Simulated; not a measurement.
System: AlB2-type AlB2. Method: revPBE (plane waves, PAW).

Settings: plane-wave cutoff 520 eV, 24×24×16 k mesh (along the axes of the cell as run), Fermi–Dirac smearing 0.05 eV, scalar-relativistic PAW data made under PBE.

Starting structure:

```
AlB2
1.0
    3.01000     0.00000     0.00000
   -1.50500     2.60674     0.00000
    0.00000     0.00000     3.26000
Al B
1 2
Direct
  0.00000   0.00000   0.00000
  0.66667   0.33333   0.50000
  0.33333   0.66667   0.50000
```

Question: Into what structure does the relaxation of cell and atoms lead at this level, with the symmetry of the start kept?

Answer: The volume rises by 2.2 %; final space group P6/mmm.
```
AlB2
1.0
    3.02091     0.00000     0.00000
   -1.51046     2.61618     0.00000
    0.00000     0.00000     3.30806
Al B
1 2
Direct
  0.00000   0.00000   0.00000
  0.66667   0.33333   0.50000
  0.33333   0.66667   0.50000
```

The program is a first-principles code.
